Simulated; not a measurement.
```yaml
crystal:
  lattice:
    - [24.50000, 0.00000, 0.00000]
    - [0.00000, 24.50000, 0.00000]
    - [0.00000, 0.00000, 3.21245]
  atoms:
    - { symbol: Mo, position: [0.73369, 0.54107, 0.50000] }
    - { symbol: S, position: [0.66475, 0.55697, 0.00000] }
    - { symbol: S, position: [0.77708, 0.60308, 0.00000] }
    - { symbol: S, position: [0.61420, 0.63172, 0.50000] }
    - { symbol: Mo, position: [0.68185, 0.65241, 0.00000] }
    - { symbol: S, position: [0.68842, 0.72781, 0.50000] }
    - { symbol: Mo, position: [0.58128, 0.72292, 0.50000] }
    - { symbol: S, position: [0.53304, 0.67117, 0.00000] }
    - { symbol: S, position: [0.54927, 0.79150, 0.00000] }
    - { symbol: S, position: [0.44303, 0.66475, 0.50000] }
    - { symbol: Mo, position: [0.45893, 0.73369, 0.00000] }
    - { symbol: S, position: [0.39692, 0.77708, 0.50000] }
    - { symbol: Mo, position: [0.34759, 0.68185, 0.50000] }
    - { symbol: S, position: [0.36828, 0.61420, 0.00000] }
    - { symbol: S, position: [0.27219, 0.68842, 0.00000] }
    - { symbol: S, position: [0.32883, 0.53304, 0.50000] }
    - { symbol: Mo, position: [0.27708, 0.58128, 0.00000] }
    - { symbol: S, position: [0.20850, 0.54927, 0.50000] }
    - { symbol: Mo, position: [0.26631, 0.45893, 0.50000] }
    - { symbol: S, position: [0.33525, 0.44303, 0.00000] }
    - { symbol: S, position: [0.22292, 0.39692, 0.00000] }
    - { symbol: S, position: [0.38580, 0.36828, 0.50000] }
    - { symbol: Mo, position: [0.31815, 0.34759, 0.00000] }
    - { symbol: S, position: [0.31158, 0.27219, 0.50000] }
    - { symbol: Mo, position: [0.41872, 0.27708, 0.50000] }
    - { symbol: S, position: [0.46696, 0.32883, 0.00000] }
    - { symbol: S, position: [0.45073, 0.20850, 0.00000] }
    - { symbol: S, position: [0.55697, 0.33525, 0.50000] }
    - { symbol: Mo, position: [0.54107, 0.26631, 0.00000] }
    - { symbol: S, position: [0.60308, 0.22292, 0.50000] }
    - { symbol: Mo, position: [0.65241, 0.31815, 0.50000] }
    - { symbol: S, position: [0.63172, 0.38580, 0.00000] }
    - { symbol: S, position: [0.72781, 0.31158, 0.00000] }
    - { symbol: S, position: [0.67117, 0.46696, 0.50000] }
    - { symbol: Mo, position: [0.72292, 0.41872, 0.00000] }
    - { symbol: S, position: [0.79150, 0.45073, 0.50000] }
```

All values below come from PBE (plane waves to 420 eV, PAW). Mesh 1×1×10. No spin polarisation, so a magnetic state wasn't tested. Periodic along z alone, with about 10 Å of vacuum beside it. An idealised model, rolled from the flat sheet. Only distortions within the start's symmetry and period were free. Values not marked SOC lack spin–orbit coupling.

Question: Tabulate the two highest filled and two lowest empty levels along the axis, from the valence top.

Answer: 
```tsv
k (2π/c)	v2 (eV)	v1 (eV)	c1 (eV)	c2 (eV)
0.000	-0.34	-0.11	1.02	1.03
0.042	-0.32	-0.09	0.90	0.96
0.083	-0.28	-0.04	0.77	0.85
0.125	-0.26	0.00	0.66	0.77
0.167	-0.27	-0.02	0.55	0.69
0.208	-0.35	-0.11	0.45	0.62
0.250	-0.47	-0.27	0.36	0.54
0.292	-0.61	-0.45	0.28	0.47
0.333	-0.75	-0.65	0.26	0.42
0.375	-0.87	-0.82	0.34	0.45
0.417	-0.87	-0.87	0.51	0.57
0.458	-0.86	-0.86	0.72	0.75
0.500	-0.86	-0.86	0.86	0.86
```
